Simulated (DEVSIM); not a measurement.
System: TiN/SiO2/n-Si capacitor, at 300 K.

```
layer (left to right)  material  thickness (nm)  Nd (cm⁻³)
---------------------  --------  --------------  ---------
1                          SiO2            16.0          -
2                            Si            9600     3.6e15
```

Metal gate on the left, work function 4.7 eV. Fixed charge at the semiconductor interface 5.1e10 cm⁻² (in units of +e); interface traps 1e10 cm⁻² eV⁻¹, uniform in energy, neutral level at 0.7 of the gap above the valence band.

This is a model device: material constants are rounded textbook-type values typed into the input, and sizes, dopings and lifetimes were drawn at random. Values at 300 K.

```tsv
parameter	SiO2	Si
gap (eV)	9	1.124
affinity (eV)	0.9	4.05
permittivity	3.9	11.7
Nc (cm⁻³)	-	2.86e19
Nv (cm⁻³)	-	3.1e19
```

DEVSIM, 1D Poisson equation in equilibrium, Boltzmann statistics, complete ionisation; no quantum confinement or tunnelling. Metal contacts follow the ideal Schottky-Mott rule: no Fermi-level pinning, no interface dipoles.

**Question.** Give the band bending (positive: bands bend down) and minority sheet density.

**Answer.** 
```tsv
Vg (V)	ψs (V)	minority carriers (cm⁻²)
-2.5	-0.882	2.5e12
-2.2	-0.874	2.1e12
-1.9	-0.864	1.7e12
-1.6	-0.852	1.3e12
-1.3	-0.837	9.4e11
-1	-0.815	5.7e11
-0.7	-0.778	2.2e11
-0.4	-0.648	2.5e9
-0.1	-0.382	< 1e8
0.2	-0.128	< 1e8
0.5	0.057	< 1e8
0.8	0.127	< 1e8
1.1	0.159	< 1e8
1.4	0.180	< 1e8
1.7	0.195	< 1e8
2	0.207	< 1e8
2.3	0.216	< 1e8
```
